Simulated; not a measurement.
Point defects in NaI

The parent structure is a 16-atom supercell of NaI in the rock salt structure (space group Fm-3m, No. 225; a = 6.460 Å) at its relaxed geometry.

One neutral defect a cell, atoms relaxed at fixed cell.

Level of theory: r2SCAN, PAW, cutoff 500 eV, no spin-orbit coupling.

| case | pressure | largest displacement of a host atom from its site in the perfect cell |
|---|---|---|
| perfect supercell | 0.0 GPa | – |
| Na on a I site (antisite), symmetric start | 0.6 GPa | 0.08 Å |
| H interstitial (started 2.53 Å from the nearest host atom), symmetric start | 0.2 GPa | 0.10 Å |
| Sr on a Na site, symmetric start | 1.0 GPa | 0.05 Å |
| Na vacancy | ___ | ___ |

Problem. Some entries are withheld; estimate them.

Solution. 
- Na vacancy, pressure: -0.2 GPa
- Na vacancy, largest displacement of a host atom from its site in the perfect cell: 0.02 Å

NaI itself is non-magnetic; other spin states of the defects were not ruled out. The cell is small, so the values are those of an ordered compound at a high defect concentration; dilute-limit values will differ. A case with no gap was solved on a k-mesh chosen for an insulator, which is coarse for it. Defects with a symmetric start kept the site's symmetry and may sit on a saddle; the others started slightly shaken. Seeded moments were not kept for Na on a I site (antisite).
